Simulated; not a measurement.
# Pressure series in MgAl2C2

The reference is MgAl$_{2}$C$_{2}$ (space group P-3m1, No. 164; a cell from a computed database, its experimental status unchecked).

```cif
data_C2Al2Mg
_chemical_formula_sum 'Mg1 Al2 C2'
_space_group_name_H-M_alt 'P 1'
_space_group_IT_number 1
_cell_length_a 3.39114
_cell_length_b 3.39114
_cell_length_c 5.82509
_cell_angle_alpha 90.000
_cell_angle_beta 90.000
_cell_angle_gamma 120.000
loop_
_space_group_symop_operation_xyz
  'x, y, z'
loop_
_atom_site_label
_atom_site_type_symbol
_atom_site_fract_x
_atom_site_fract_y
_atom_site_fract_z
_atom_site_occupancy
Mg1 Mg 0.00000 0.00000 0.00000 1
Al1 Al 0.66667 0.33333 0.35006 1
Al2 Al 0.33333 0.66667 0.64994 1
C1 C 0.33333 0.66667 0.27011 1
C2 C 0.66667 0.33333 0.72989 1
```

Cell and atoms are relaxed at each pressure.

Levels (PAW): PBE (420 eV, without spin-orbit coupling); PBEsol (420 eV, no SOC).

The base cell above is that of PBE; each level relaxes its own structures.

| case | shortest interatomic distance, PBE | shortest interatomic distance, PBEsol |
|---|---|---|
| pressure −2 GPa | 2.020 Å | 2.011 Å |
| pressure −1 GPa | 2.016 Å | 2.007 Å |
| pressure 3 GPa | 2.002 Å | 1.993 Å |
| pressure 7 GPa | 1.989 Å | 1.981 Å |
| pressure 15 GPa | 1.967 Å | 1.959 Å |
| pressure 30 GPa | 1.933 Å | 1.926 Å |
| pressure 50 GPa | 1.897 Å | 1.892 Å |
| pressure 75 GPa | 1.863 Å | 1.858 Å |
| pressure 100 GPa | 1.835 Å | 1.831 Å |

PBE lies above PBEsol in every row, by 0.004 Å to 0.009 Å. They put the cases in the same order.

Load acts through the strain it causes; cell and atoms are relaxed under it. No phonon test of stability was made. No other phases were tried under pressure.
